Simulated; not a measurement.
**Worked example: self-consistent single point of MoS2 (R-3m, 3 atoms in the cell) in the unnamed code**

Method of the run: LDA (PW92), default PAW files made with PBE (plane waves; the unnamed code).

This input was run:

Unnamed-code input:
```yaml
crystal:
  lattice:
    - [1.60286400, 0.92541400, 6.35696000]
    - [-1.60286400, 0.92541400, 6.35696000]
    - [0.00000000, -1.85082800, 6.35696000]
  atoms:
    - { symbol: Mo, position: [0.00000000, 0.00000000, 0.00000000] }
    - { symbol: S, position: [0.24885000, 0.24885000, 0.24885000] }
    - { symbol: S, position: [0.75115000, 0.75115000, 0.75115000] }
basis:
  ecutwfc: 420.0
kpoints:
  mp_grid: { grid: [12, 12, 12] }
hamiltonian:
  xc: lda
  pseudopotentials: { kind: paw }
scf:
  occupations: { method: fermi_dirac, width: 0.1 }
output:
  forces: true
  eigenvalues: true
  stress: true
```

Output (repeated stretches shortened):

```
WARN dft: RAYON_NUM_THREADS=1 ignored (pool sized by the plan → 1); use --threads N
basis.fft_grid_basis auto: the FFT boxes are laid along the combinations [[1, 0, -1], [0, 1, -1], [0, 0, 1]] of the cell's own vectors, 3.206, 3.206 and 6.621 …
Pseudopotentials: kind: paw
Pseudopotential: Mo, paw, valence charge 14
Pseudopotential: S, paw, valence charge 6
Crystal: 3 atoms, lattice volume = 56.576 Å³
Basis set: ecut = 420 eV, 1137 PW (Γ), FFT grids on a1−a3, a2−a3, a3
Bands: 17, of which v1, the nominal top of the filled ones, is band 13 counted from 1 (12 counted from 0)
Symmetry: 12 space group operations
Space group: R-3m (ITA 166), of the structure as read, at distance tolerance 3.8e-5 Å
k-points: 189 of 1728
PAW frozen core: Mo, regenerated for the run's functional, and the local potential with it
PAW frozen core: S, regenerated for the run's functional, and the local potential with it
Initial density: superposition of atomic densities (neutral atoms: chi_scale 0, normalization atom), corrected by the library's trained network
Initial wavefunctions: pseudopotential atomic-orbital guess
Eigensolver: davidson
Functional: x = slater, c = lda
SCF iter   1: F=—  HF=-6583.944364 eV  |F-HF|=—  |Δ(HF+E_count)|=         —  Δρ=6.54e-3  dr2=1.16e-2  ethr=1.77e-3  ⟨swp⟩=5.1  Hψ=16730  notcnv=0
all-band conjugate gradients solve this SCF's bands
preconditioner: auto → LDOS
SCF iter   2: F=—  HF=-6583.943052 eV  |F-HF|=—  |Δ(HF+E_count)|=   1.31e-3  Δρ=1.70e-3  dr2=1.36e-3  ethr=4.48e-5  ⟨swp⟩=2.6  Hψ=7297  notcnv=0
SCF iter   3: F=—  HF=-6583.942654 eV  |F-HF|=—  |Δ(HF+E_count)|=   3.97e-4  Δρ=5.70e-4  dr2=1.62e-4  ethr=5.25e-6  ⟨swp⟩=2.0  Hψ=5612  notcnv=0
SCF iter   4: F=—  HF=-6583.942595 eV  |F-HF|=—  |Δ(HF+E_count)|=   5.92e-5  Δρ=1.35e-4  dr2=1.05e-5  ethr=6.22e-7  ⟨swp⟩=2.0  Hψ=5232  notcnv=0
SCF iter   5: F=—  HF=-6583.942594 eV  |F-HF|=—  |Δ(HF+E_count)|=   1.03e-6  Δρ=1.70e-5  dr2=3.17e-7  ethr=4.05e-8  ⟨swp⟩=2.8  Hψ=5808  notcnv=0
SCF iter   6: F=-6583.942594 eV  HF=-6583.942594 eV  |F-HF|=2.22e-8  |Δ(HF+E_count)|=   1.02e-8  Δρ=6.66e-6  dr2=3.47e-8  ethr=3.85e-10  ⟨swp⟩=5.7  Hψ=13477  notcnv=0
SCF 1 converged in 6 iterations: F = -6583.942594 eV  dr2 = 3.47e-8
SCF converged after 6 iterations
Free energy (F): -6583.942594 eV
Harris-Foulkes:  -6583.942594 eV  (|F-HF|=2.22e-8)
Internal energy: -6583.896286 eV  (E = F + TS)
E sigma→0 (E₀):  -6583.919440 eV
Entropy (-TS):   -0.046308 eV (-15.436 meV/atom)
Fermi energy:    9.920960 eV
--- Per-component energies (eV) ---
  E_band       = -180.664755
  E_kinetic    = 652.361836
  E_local      = -2032.829514  (includes V_loc(G=0)·N_el)
  E_nonlocal   = 206.252028
  E_hartree    = 776.938145
  E_xc         = -373.765191
  E_vxc        = -402.607755  (∫ρ·V_xc dr)
  E_paw        = -4226.461183  (= ΣΔE_a)
  E_vpaw       = -157.712933  (= ΣTr[D̂ρ^β])
  E_aug_tail   = 0.000041  (compensation charges beyond the density's cutoff)
  E_ewald      = -1587.171660
  E_core_change = 0.779211  (= ΣΔE_core)
  E_smearing   = -0.046308  (= −TS)
  E_closure    = -0.000000  (closes the sum)
  Σ components = -6583.942594   (vs F -6583.942594, Δ=0.00e0)
--- Forces (eV/Å), atoms counted from 1 ---
  atom   1  Mo     0.00000000     0.00000000    -0.00000000
  atom   2  S      0.00000000     0.00000000     0.89816771
  atom   3  S      0.00000000    -0.00000000    -0.89816771
  max |Σ_I F_I| component: 4.93e-31 eV/Å
--- Stress (GPa, compression-positive) ---
       -9.884160       0.000000       0.000000
        0.000000      -9.884160       0.000000
        0.000000       0.000000     -10.626221
  P = ⅓ Tr σ = -10.1315 GPa (-101.315 kbar)
  The stress holds the Pulay correction. Without it, at fixed plane waves, as pw.x and ABINIT print it: P = -10.1440 GPa
--- Band table (eV; the first three rows and the last of 189) ---
  k-point 0: bands = ["-51.6601", "-25.7612", "-25.6734", "-25.6734", "-4.7349", "-3.3773", "3.3026", "6.3304", "6.3304", "8.1596", "8.6125", "9.1337", "9.1337", "9.8654", "9.8654", "12.9931", "12.9931"]
  k-point 1: bands = ["-51.6578", "-25.7567", "-25.6966", "-25.6788", "-4.6286", "-3.3477", "3.4455", "6.0363", "6.3876", "8.2432", "8.4503", "8.7706", "8.8088", "9.9641", "10.2125", "12.6912", "12.9337"]
  k-point 2: bands = ["-51.6517", "-25.7597", "-25.7444", "-25.6933", "-4.3256", "-3.2613", "3.8344", "5.5220", "6.4963", "7.2379", "8.2928", "8.3339", "8.7708", "10.1053", "10.6163", "12.3971", "12.8506"]
  k-point 188: bands = ["-51.6601", "-25.7612", "-25.6734", "-25.6734", "-4.5006", "-3.7335", "4.2116", "6.1686", "6.3455", "6.3455", "9.1431", "9.1431", "9.6569", "9.7757", "9.7757", "13.0891", "13.0891"]
```

The run converged in 6 iterations.

The starting cell comes from a database of computed structures (which also holds hypothetical and non-ambient phases and stackings), without a prior relaxation at this level. Its lattice was rescaled by up to half a per cent. In this R-3m cell sulphur surrounds Mo octahedrally (1T-type layers), and the bands overlap as in a metal. The common 2H and 3R forms of MoS2 are trigonal prismatic and semiconducting. Spin polarisation is off. With a pressure of about -10 GPa the cell is away from its equilibrium volume at this level. The unnamed code's pressure includes its estimate of the finite-basis (Pulay) stress.
